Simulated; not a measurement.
Response to strain in PbTiO3

Start from PbTiO$_{3}$ (space group P4mm, No. 99; a = 3.860 Å, c = 4.260 Å). Axes: x, y, z lie along a, b, c of the conventional cell.

Strains are applied to the cell and any free atomic positions relax; under biaxial strain the out-of-plane vector relaxes too; under stress the whole cell relaxes.

Method: PBEsol, without spin-orbit coupling.

Candidates:
(a) biaxial strain −0.18 %, plane normal [001], relaxed out of plane
(b) uniaxial stress, 5 GPa compression along x
(c) biaxial strain −3.46 %, plane normal [001], relaxed out of plane
(d) strain tensor (xx, yy, zz, yz, xz, xy) = (−0.79, +1.81, −0.20, −0.76, +1.04, +0.48) %

Base values:

| Property | Value |
|---|---|
| Smallest direct gap | 2.36 eV |

### Question
Order them by smallest direct gap, highest first.

### Answer
(c) biaxial strain −3.46 %, plane normal [001], relaxed out of plane (2.66 eV), (b) uniaxial stress, 5 GPa compression along x (2.50 eV), (a) biaxial strain −0.18 %, plane normal [001], relaxed out of plane (2.42 eV), (d) strain tensor (xx, yy, zz, yz, xz, xy) = (−0.79, +1.81, −0.20, −0.76, +1.04, +0.48) % (2.34 eV)

With Pb present, leaving out spin-orbit coupling can change the band edges. Beyond what the load breaks, stability against distortions was not tested. The final runs are not spin-polarised.
